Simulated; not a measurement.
Results of r²SCAN+rVV10 (PAW) for MgO2H2 (P-3m1, No. 164).

Settings: plane-wave cutoff 560 eV, 12×12×8 k mesh (along the axes of the cell as run), Fermi–Dirac smearing 0.01 eV, scalar-relativistic PAW data made under PBE.

Shape and atoms are relaxed at each volume.

The direct gap at Γ against volume; x = 100 ln(V/7.843 Å³). One gap is withheld.

```csv
V (Å³/atom),x,gap (eV)
7.529,-4.09,5.514
7.686,-2.02,5.381
7.843,0.00,5.254
8.000,1.98,5.130
8.157,3.93,?
```

Question: Fit a straight line to the rows shown, give the volume deformation potential and predict the withheld gap.

Answer: Means of the 4 rows: x̄ = -1.032, ȳ = 5.3197 eV. Σ(x − x̄)(y − ȳ) = -1.2939 and Σ(x − x̄)² = 20.465, so the slope is -0.0632 eV per unit of x, and dE_g/d ln V = -6.3 eV. At x = 3.93: 5.3197 + (-0.0632) × (3.93 − (-1.032)) = 5.006 eV. The run gives 5.009 eV, 0.003 eV above the line.

Note: the bulk modulus comes from volumes at which shape and atoms were relaxed.
